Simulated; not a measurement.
**How the smallest direct gap on the k points sampled of tetragonal perovskite PbTiO₃ moves with the method**

No measured gap is used here.

Task: Put these levels in order of the smallest direct gap on the k points sampled that they give for tetragonal perovskite PbTiO₃, smallest first: HSE06+SOC, LDA, RPBE, r²SCAN+SOC.

Result: LDA (2.09 eV), RPBE (2.19 eV), r²SCAN+SOC (2.45 eV), HSE06+SOC (3.39 eV)

At these levels the smallest gap is indirect and lower: HSE06+SOC 2.89, r²SCAN+SOC 2.02, RPBE 1.77, LDA 1.67 eV. Computed values are for a static lattice. Spin–orbit coupling is included only where a level's name says +SOC; with heavier elements it mostly lowers gaps and can invert bands.  Values are at the measured cell (atoms relaxed with PBEsol). Cutoffs and k meshes differ between the levels. The program's density-functional and Hartree–Fock values are scalar-relativistic unless marked +SOC, with PAW data made under PBE.
